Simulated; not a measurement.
For Ti₂CdC (P6_3/mmc), the program with PBEsol, DFPT electron-phonon coupling, linearised Boltzmann equation gives a transport coupling λ_tr = 0.247 and a Drude plasma energy ħω_p = 1.99 eV along z (a = (3.06, 0.00, 0.00) Å; b = (-1.53, 2.65, 0.00) Å; c = (0.00, 0.00, 14.33) Å).

Task: Estimate the resistivity at 300 K from the high-temperature formula ρ = 2π λ_tr k_B T / (ħ ε₀ ω_p²), and say how the full Boltzmann solution compares.

Result: The scattering rate is 1/τ = 2π λ_tr k_B T/ħ = 6.10e13 s⁻¹ and ω_p = 3.02e15 s⁻¹, so ρ ≈ 75.3 μΩ·cm. The Boltzmann solution gives 62.0 μΩ·cm, 0.82 times the estimate; it lies lower because k_BT is not large against the phonon energies and the solution lets the distribution adjust.

A metal at this level (no band gap). Only scattering by harmonic phonons is included (no impurities, grain boundaries, electron-electron scattering or thermal expansion). Spin-orbit coupling is left out. Halving the electron mesh (32x32x8) moves the resistivity by up to 12 % at 300 K, the coupling by up to 3 %. Smearing 0.20 eV; phonons on a 5x5x1 q mesh, which this run doesn't test.

Computed structure with no diffraction record at hand here (it may be known, metastable or hypothetical): Ti2CdC (P6_3/mmc).
